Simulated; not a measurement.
# (AlAs)10/(InAs)4 zinc blende (001) superlattice on InAs

A (001) superlattice of 10 double layers of AlAs and 4 of InAs (both in the zinc blende type), in-plane lattice that of InAs; the cell holds Al10As14In4.

Method: PBE (plane waves to 420 eV, PAW). Spin–orbit coupling is left out; PBE gaps are too small against experiment. Its k-point mesh 7×7×1, Fermi–Dirac width 0.01 eV.

* **period**: 38.58 Å
* **in-plane lattice vector**: 4.378 Å
* **strain of bulk AlAs held on this lattice, in plane and along the normal**: +8.07 %, then -8.38 %
* **PBE gap of the superlattice over the mesh and listed points off it**: 0.28 eV

```
CELL_PARAMETERS angstrom
      4.37775     0.00000     0.00000
      0.00000     4.37775     0.00000
      0.00000     0.00000    38.57883
ATOMIC_POSITIONS crystal
  Al 0.00000 0.00000 0.00257
  As 0.50000 0.00000 0.03659
  Al 0.50000 0.50000 0.07059
  As 0.00000 0.50000 0.10463
  Al 0.00000 0.00000 0.13862
  As 0.50000 0.00000 0.17264
  Al 0.50000 0.50000 0.20664
  As 0.00000 0.50000 0.24066
  Al 0.00000 0.00000 0.27466
  As 0.50000 0.00000 0.30868
  Al 0.50000 0.50000 0.34269
  As 0.00000 0.50000 0.37669
  Al 0.00000 0.00000 0.41071
  As 0.50000 0.00000 0.44471
  Al 0.50000 0.50000 0.47873
  As 0.00000 0.50000 0.51272
  Al 0.00000 0.00000 0.54677
  As 0.50000 0.00000 0.58077
  Al 0.50000 0.50000 0.61479
  As 0.00000 0.50000 0.64829
  In 0.00000 0.00000 0.68869
  As 0.50000 0.00000 0.72867
  In 0.50000 0.50000 0.76867
  As 0.00000 0.50000 0.80868
  In 0.00000 0.00000 0.84868
  As 0.50000 0.00000 0.88869
  In 0.50000 0.50000 0.92866
  As 0.00000 0.50000 0.96906
```
